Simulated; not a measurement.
Input and output of a self-consistent single point for InO (P6_3mc, 4 atoms in the cell) (unnamed code)

Method of the run: LDA (PW92), PAW files made with PBE (plane waves; the unnamed code).

The input file:

Unnamed-code input:
```yaml
# InO
crystal:
  lattice:
    - [3.689830, 0.000000, 0.000000]
    - [-1.844915, 3.195487, 0.000000]
    - [0.000000, 0.000000, 6.086070]
  atoms:
    - { symbol: In, position: [0.333333, 0.666667, 0.000750] }
    - { symbol: In, position: [0.666667, 0.333333, 0.500750] }
    - { symbol: O, position: [0.333333, 0.666667, 0.374260] }
    - { symbol: O, position: [0.666667, 0.333333, 0.874260] }
kpoints:
  mp_grid: { grid: [10, 10, 6] }
hamiltonian:
  xc: lda
  pseudopotentials: { paw: { folder: ./paw }, kind: paw }
scf:
  occupations: { method: fermi_dirac, width: 0.1 }
output:
  forces: true
  eigenvalues: true
  stress: true
```

Output, abridged:

```
WARN the atoms were moved onto the symmetric positions of the space group found under crystal.symmetry.tolerance 1.0e-5 (fractional …
WARN basis.ecutwfc = 420 eV, the default
WARN dft: RAYON_NUM_THREADS=1 ignored (pool sized by the plan → 1); use --threads N
Pseudopotentials: kind: paw
Pseudopotential: In, paw, valence charge 13
Pseudopotential: O, paw, valence charge 6
Crystal: 4 atoms, lattice volume = 71.760 Å³
Basis set: ecut = 420 eV, 1389 PW (Γ)
Bands: 23, of which v1, the nominal top of the filled ones, is band 19 counted from 1 (18 counted from 0)
Symmetry: 12 space group operations
Space group: P63mc (ITA 186), of the structure as read, at distance tolerance 4.2e-5 Å
k-points: 56 of 600 (time reversal used)
PAW frozen core: In, regenerated for the run's functional, and the local potential with it
PAW frozen core: O, regenerated for the run's functional, and the local potential with it
Initial density: superposition of atomic densities (chi_scale 0.1, normalization cell, long waves kept (reshape's long-wave potential 0.00 eV rms))
Initial wavefunctions: pseudopotential atomic-orbital guess
Eigensolver: davidson
Functional: x = slater, c = lda
SCF iter   1: F=—  HF=-12024.340189 eV  |F-HF|=—  |Δ(HF+E_count)|=         —  Δρ=5.62e-2  dr2=1.56e0  ethr=3.10e-3  ⟨swp⟩=5.9  Hψ=5704  notcnv=0
all-band conjugate gradients solve this SCF's bands
preconditioner: auto → Kerker (q_TF=auto, 2.454 Å⁻¹)
SCF iter   2: F=—  HF=-12023.988857 eV  |F-HF|=—  |Δ(HF+E_count)|=   3.51e-1  Δρ=2.10e-2  dr2=2.67e-1  ethr=3.10e-3  ⟨swp⟩=2.8  Hψ=2395  notcnv=0
SCF iter   3: F=—  HF=-12023.906853 eV  |F-HF|=—  |Δ(HF+E_count)|=   8.20e-2  Δρ=5.18e-3  dr2=3.37e-2  ethr=7.03e-4  ⟨swp⟩=3.0  Hψ=2468  notcnv=0
SCF iter   4: F=—  HF=-12023.894975 eV  |F-HF|=—  |Δ(HF+E_count)|=   1.19e-2  Δρ=1.60e-3  dr2=2.76e-3  ethr=8.88e-5  ⟨swp⟩=2.5  Hψ=2320  notcnv=0
SCF iter   5: F=—  HF=-12023.894607 eV  |F-HF|=—  |Δ(HF+E_count)|=   3.68e-4  Δρ=4.53e-4  dr2=1.02e-4  ethr=7.26e-6  ⟨swp⟩=2.3  Hψ=2338  notcnv=0
SCF iter   6: F=—  HF=-12023.894624 eV  |F-HF|=—  |Δ(HF+E_count)|=   1.77e-5  Δρ=1.06e-4  dr2=9.59e-6  ethr=2.69e-7  ⟨swp⟩=2.0  Hψ=1796  notcnv=0
SCF iter   7: F=—  HF=-12023.894630 eV  |F-HF|=—  |Δ(HF+E_count)|=   5.64e-6  Δρ=4.14e-5  dr2=1.46e-6  ethr=2.52e-8  ⟨swp⟩=2.0  Hψ=2175  notcnv=0
SCF iter   8: F=—  HF=-12023.894630 eV  |F-HF|=—  |Δ(HF+E_count)|=   1.27e-7  Δρ=1.10e-5  dr2=1.17e-7  ethr=3.85e-9  ⟨swp⟩=2.0  Hψ=2205  notcnv=0
SCF iter   9: F=-12023.894630 eV  HF=-12023.894630 eV  |F-HF|=3.87e-10  |Δ(HF+E_count)|=   8.13e-9  Δρ=2.29e-6  dr2=5.15e-9  ethr=2.63e-10  ⟨swp⟩=4.1  Hψ=4159  notcnv=0
SCF 1 converged in 9 iterations: F = -12023.894630 eV  dr2 = 5.15e-9
SCF converged after 9 iterations
Free energy (F): -12023.894630 eV
Harris-Foulkes:  -12023.894630 eV  (|F-HF|=3.87e-10)
Internal energy: -12023.844850 eV  (E = F + TS)
E sigma→0 (E₀):  -12023.869740 eV
Entropy (-TS):   -0.049780 eV (-12.445 meV/atom)
Fermi energy:    8.823061 eV
--- Per-component energies (eV) ---
  E_band       = -102.674213
  E_kinetic    = 767.483077
  E_local      = -2908.677146  (includes V_loc(G=0)·N_el)
  E_nonlocal   = 769.687518
  E_hartree    = 1135.204902
  E_xc         = -422.285466
  E_vxc        = -358.942642  (∫ρ·V_xc dr)
  E_paw        = -8440.060461  (= ΣΔE_a)
  E_vpaw       = -642.635559  (= ΣTr[D̂ρ^β])
  E_aug_tail   = 0.001782  (compensation charges beyond the density's cutoff)
  E_ewald      = -2925.961967
  E_core_change = 0.762912  (= ΣΔE_core)
  E_smearing   = -0.049780  (= −TS)
  E_closure    = 0.000000  (closes the sum)
  Σ components = -12023.894630   (vs F -12023.894630, Δ=0.00e0)
--- Forces (eV/Å), atoms counted from 1 ---
  atom   1  In    -0.00000000    -0.00000000    -0.03023231
  atom   2  In    -0.00000000     0.00000000    -0.03023231
  atom   3  O      0.00000000    -0.00000000     0.03023237
  atom   4  O      0.00000000     0.00000000     0.03023237
  max |Σ_I F_I| component: 1.18e-7 eV/Å
--- Stress (GPa, compression-positive) ---
       -6.851471       0.000000       0.000000
        0.000000      -6.851471      -0.000000
        0.000000      -0.000000      -6.696640
  P = ⅓ Tr σ = -6.7999 GPa (-67.999 kbar)
  The stress holds the Pulay correction. Without it, at fixed plane waves, as pw.x and ABINIT print it: P = -7.1107 GPa
--- Band table (eV; the first three rows and the last of 56) ---
  k-point 0: bands = ["-10.4083", "-10.2517", "-6.1831", "-6.1606", "-6.1606", "-6.1175", "-6.1175", "-5.9816", "-5.9816", "-5.8920", "-5.8920", "-5.5738", "1.2693", "4.1831", "4.6617", "4.6617", "5.0770", "5.1348", "5.1348", "8.0208", "11.2357", [...]
  k-point 1: bands = ["-10.3952", "-10.2595", "-6.1598", "-6.1598", "-6.1570", "-6.1221", "-6.1221", "-5.9736", "-5.9736", "-5.8963", "-5.8963", "-5.6333", "1.4246", "3.7598", "4.6930", "4.6930", "5.1029", "5.1029", "5.5199", "7.8876", "11.3829", [...]
  k-point 2: bands = ["-10.3612", "-10.2827", "-6.1558", "-6.1558", "-6.1337", "-6.1337", "-6.0770", "-5.9535", "-5.9535", "-5.9092", "-5.9092", "-5.7790", "1.8457", "3.0948", "4.7795", "4.7795", "5.0158", "5.0158", "6.2289", "7.5038", "11.8461", [...]
  k-point 55: bands = ["-10.2159", "-10.2159", "-6.0661", "-6.0661", "-6.0519", "-6.0519", "-5.9581", "-5.9581", "-5.9186", "-5.9186", "-5.4302", "-5.4302", "1.7437", "1.7437", "3.3535", "3.3535", "4.3447", "4.3447", "9.8716", "9.8716", "11.4519", [...]
```

The run converged in 9 iterations.

The starting cell comes from a database of computed structures (which also holds hypothetical and non-ambient phases and stackings), without a prior relaxation at this level. With a pressure of about -7 GPa the cell is away from its equilibrium volume at this level. The unnamed code's pressure includes its estimate of the finite-basis (Pulay) stress. The run gives no clean gap (levels at the Fermi energy touch, overlap or are partly filled at this smearing), which alone does not show that the compound is a metal.
